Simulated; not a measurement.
Given:

```
FeSi
1.0
    4.40101     0.00000     0.00000
    0.00000     4.40101     0.00000
    0.00000     0.00000     4.40101
Fe Si
4 4
Direct
  0.13755   0.13755   0.13755
  0.63755   0.36245   0.86245
  0.86245   0.63755   0.36245
  0.36245   0.86245   0.63755
  0.84149   0.84149   0.84149
  0.34149   0.65851   0.15851
  0.15851   0.34149   0.65851
  0.65851   0.15851   0.34149
```

Cell and atoms relaxed at 7.5 GPa. No spin polarisation.

Method: PBE, PAW, cutoff 420 eV, no spin-orbit coupling. k-mesh 11×11×11 (Γ-centred); smearing 0.05 eV (Fermi–Dirac).

Question: Estimate the gap character.

Answer: Indirect. Among the points of the 11×11×11 mesh, the valence band is highest at k = (0.091, 0.091, 0.273) and the conduction band lowest at k = (0, 0.364, 0.182), in the reciprocal basis of the cell above. Each is one of several symmetry-equivalent points, and the true extrema can lie between mesh points.

Question: Estimate the width of the top valence band.

Answer: 0.71 eV.

Relaxations can't break the symmetry they start with, and stability was not tested. No spin polarisation where no moments were seeded. FeSi is a narrow-gap semiconductor in experiment too.
